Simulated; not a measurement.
A structure of (Zr,Ti)SiO4 alloy cell TiZrO8Si2 (zircon start) off equilibrium:

```yaml
crystal:
  lattice:
    - [0.00000, 0.00000, -5.96760]
    - [0.00000, 6.55566, 0.00000]
    - [6.56557, 0.00000, 0.00000]
  atoms:
    - { symbol: Zr, position: [0.00290, 0.00000, 0.00000] }
    - { symbol: Ti, position: [0.49749, 0.50000, 0.50000] }
    - { symbol: Ti, position: [0.75251, 0.50000, 0.00000] }
    - { symbol: Zr, position: [0.24710, 0.00000, 0.50000] }
    - { symbol: Si, position: [0.74339, 0.00000, 0.50000] }
    - { symbol: Si, position: [0.25546, 0.50000, 0.00000] }
    - { symbol: Si, position: [0.50661, 0.00000, 0.00000] }
    - { symbol: Si, position: [0.99454, 0.50000, 0.50000] }
    - { symbol: O, position: [0.18300, 0.31906, 0.50000] }
    - { symbol: O, position: [0.68347, 0.80855, 0.00000] }
    - { symbol: O, position: [0.92599, 0.00000, 0.68436] }
    - { symbol: O, position: [0.43758, 0.50000, 0.18769] }
    - { symbol: O, position: [0.68347, 0.19145, 0.00000] }
    - { symbol: O, position: [0.18300, 0.68094, 0.50000] }
    - { symbol: O, position: [0.92599, 0.00000, 0.31564] }
    - { symbol: O, position: [0.43758, 0.50000, 0.81231] }
    - { symbol: O, position: [0.56653, 0.19145, 0.50000] }
    - { symbol: O, position: [0.06700, 0.68094, 0.00000] }
    - { symbol: O, position: [0.32401, 0.00000, 0.18436] }
    - { symbol: O, position: [0.81242, 0.50000, 0.68769] }
    - { symbol: O, position: [0.56653, 0.80855, 0.50000] }
    - { symbol: O, position: [0.06700, 0.31906, 0.00000] }
    - { symbol: O, position: [0.81242, 0.50000, 0.31231] }
    - { symbol: O, position: [0.32401, 0.00000, 0.81564] }
```

Method: PBE (plane waves to 420 eV, PAW). Spin–orbit coupling is left out; the runs are not spin-polarised. Its k-point mesh 4×4×4, Fermi–Dirac width 0.01 eV.

Q: What forces act on the atoms (eV/Å, in the order given), and what is the pressure?

A: 
```tsv
atom	Fx	Fy	Fz
Zr1	0.000	0.000	0.114
Ti2	0.000	0.000	-0.042
Ti3	0.000	0.000	0.042
Zr4	0.000	0.000	-0.114
Si5	0.000	0.000	-0.054
Si6	0.000	0.000	0.040
Si7	0.000	0.000	0.054
Si8	0.000	0.000	-0.040
O9	0.000	-0.129	-0.113
O10	0.000	-0.034	-0.032
O11	0.186	0.000	-0.173
O12	0.047	0.000	-0.090
O13	0.000	0.034	-0.032
O14	0.000	0.129	-0.113
O15	-0.186	0.000	-0.173
O16	-0.047	0.000	-0.090
O17	0.000	0.034	0.032
O18	0.000	0.129	0.113
O19	0.186	0.000	0.173
O20	0.047	0.000	0.090
O21	0.000	-0.034	0.032
O22	0.000	-0.129	0.113
O23	-0.047	0.000	0.090
O24	-0.186	0.000	0.173
```

Pressure: -1.65 GPa.
